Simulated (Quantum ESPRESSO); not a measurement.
## Variants of one calculation on LaSe2 (P2_1/c, 12 atoms in the cell)

```
LaSe2
1.0
    4.54760     0.00000     0.00000
    0.00000     8.41531     0.00000
   -2.95844     0.00000     9.04029
La Se
4 8
Direct
  0.61917   0.77170   0.90596
  0.38083   0.22830   0.09404
  0.38083   0.27170   0.59404
  0.61917   0.72830   0.40596
  0.07079   0.51230   0.88337
  0.92921   0.48770   0.11663
  0.92921   0.01230   0.61663
  0.07079   0.98770   0.38337
  0.28649   0.62577   0.61096
  0.71351   0.37423   0.38904
  0.71351   0.12577   0.88904
  0.28649   0.87423   0.11096
```

Base run A: PBEsol, GBRV 1.5 ultrasoft (PBESOL) pseudopotentials (Quantum ESPRESSO), self-consistent single point.

Its settings: ecutwfc = 40 Ry; ecutrho = 200 Ry; occupations = smearing; smearing = fermi-dirac; degauss = 0.000734986 Ry; potentials = {La: la_pbesol_v1.uspp.F.UPF, Se: se_pbesol_v1.uspp.F.UPF}; K_POINTS = automatic 4 2 2 0 0 0; conv_thr = 1e-10 Ry; mixing_beta = 0.7.

The starting cell comes from a database of computed structures (which also holds hypothetical and non-ambient phases and stackings), without a prior relaxation at this level.

ΔF is the free energy per atom less that of run A. A dash stands where there is no value to compare (another energy zero or no entropy term, no result, no spin, no clean gap, or a mesh too coarse for one). Absolute energies have different zeros for different potentials, functionals, Hubbard and dispersion terms and are not compared across them.

Runs:
- B: 1 x 1 x 2 supercell, mesh divided to match; K_POINTS: automatic 4 2 2 0 0 0 → automatic 4 2 1 0 0 0
- C: ecutwfc: 40 Ry → 110 Ry; ecutrho: 200 Ry → default; pseudopotentials: {La: la_pbesol_v1.uspp.F.UPF, Se: se_pbesol_v1.uspp.F.UPF} → {La: La.upf, Se: Se.upf} (PseudoDojo fully relativistic norm-conserving, run without spin–orbit coupling)
- E: degauss: 0.000734986 Ry → 0.02205 Ry
- F: nosym: default → true
- G: nbnd: default → 110

```tsv
run	ΔF (meV/atom)	pressure (GPa)	largest force (eV/Å)	k-points	valence electrons
A	0.00	-2.71	0.124	12	92
B	0.00	-2.71	0.124	6	184
C	–	-2.77	0.122	12	172
E	-10.1	-2.56	0.056	12	92
F	0.00	-2.71	0.124	12	92
G	0.00	-2.71	0.124	12	92
```

Run E against A: The free energy goes down by 10.1 meV/atom, the pressure goes from -2.71 to -2.56 GPa and the largest force goes from 0.124 to 0.056 eV/Å. Run E kept the default 55 bands, few of them empty, so the thermal occupation of higher states is left out and these changes are approximate.
